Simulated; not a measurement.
## By hand: formation energy of K4C23 (Pm-3n) from the elements

This concerns the formation energy of K4C23 (Pm-3n) from the elements. Reaction: 4 K (bcc) + 23 C (graphite) → K4C23 (Pm-3n). Negative: the products are lower in energy. The value is per atom of the solid.

K4C23 (Pm-3n), 54 atoms in the cell; this is a structure built by hand that this text hasn't matched to a measured one. Conventional cell: a = 7.2658 Å, b = 7.2658 Å, c = 7.2658 Å, α = 90.00°, β = 90.00°, γ = 90.00°.

Setting: static, neutral cells (PAW) whose structures rest at the PBE+D3(BJ) level. The program runs with its default PAW set. Other levels take these structures. The lattices are those relaxed with PBE+D3(BJ), so at other levels the solids can be strained, which adds to the spread. Larger cells are relaxed from a start prepared with the learned potential CHGNet, on a coarser mesh till forces fall under 0.03 eV/Å, which some starts already meet.

Total energies of the cells in eV, at zero smearing width. They compare only within one column; the weights balance every element.

| cell | atoms | weight | r2SCAN+D4 | RPBE |
|---|---|---|---|---|
| K4C23 (Pm-3n) | 54 | +1 | -23859.28322 | -23871.89920 |
| K (bcc) | 1 | −8 | -1542.47907 | -1542.06650 |
| C (graphite) | 4 | −23/2 | -1006.96431 | -1008.87576 |

r2SCAN+D4: (-23859.28322) − 8 × (-1542.47907) − 23/2 × (-1006.96431) = 60.639 eV; dividing by 54 atoms gives 1.12 eV/atom.

RPBE: (-23871.89920) − 8 × (-1542.06650) − 23/2 × (-1008.87576) = 66.704 eV; dividing by 54 atoms gives 1.24 eV/atom.

What follows from the r2SCAN+D4 value: A formula unit of K4C23 has 27 atoms, so it forms with 1.1229 × 27 = 30.318 eV, or 2925.2 kJ/mol at 96.485 kJ/mol per eV.
